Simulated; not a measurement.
# How far PBE and r2SCAN part for KNbO3, Nb → Ta

Take KNbO3 in the cubic perovskite structure (space group Pm-3m, No. 221; a = 4.027 Å) as the base.

(Cell as relaxed with PBE.)

Levels (PAW, earlier PAW set): PBE (420 eV, no SOC); r2SCAN (500 eV, no spin-orbit coupling).

Each level relaxes its own structure.

| base | PBE | r2SCAN |
|---|---|---|
| volume per atom | 13.06 Å³ | 12.76 Å³ |
| lattice parameter a | 4.027 Å | 3.996 Å |
| band gap | 1.53 eV | 1.95 eV |

It is then changed as follows: Ta takes the place of Nb on all its sites, then cell and atoms are relaxed.

```json
[
 {"quantity": "lattice parameter a", "PBE": "4.023 Å", "r2SCAN": "…"},
 {"quantity": "band gap", "PBE": "2.17 eV", "r2SCAN": "…"},
 {"quantity": "smallest direct gap", "PBE": "2.81 eV", "r2SCAN": "…"},
 {"quantity": "shift of the gap caused by the change", "PBE": "+0.64 eV", "r2SCAN": "…"}
]
```

### Question
What does r2SCAN give?

### Answer

- lattice parameter a, r2SCAN: 3.989 Å
- band gap, r2SCAN: 2.64 eV
- smallest direct gap, r2SCAN: 3.30 eV
- shift of the gap caused by the change, r2SCAN: +0.69 eV

PBE's lattice parameter a lies 0.034 Å above r2SCAN's (0.9 %); PBE's band gap lies 0.47 eV below r2SCAN's; PBE's smallest direct gap lies 0.49 eV below r2SCAN's; PBE's shift of the gap caused by the change lies 0.05 eV below r2SCAN's. Neither level is exact; r2SCAN is the comparison here, not a measurement.

With Ta present, leaving out spin-orbit coupling can change the band edges. No phonon test of stability was made. Many cubic perovskites are stable only at high temperature; tilts and polar distortions were not tested. This is not the structure that KNbO3 has at room temperature and ambient pressure.
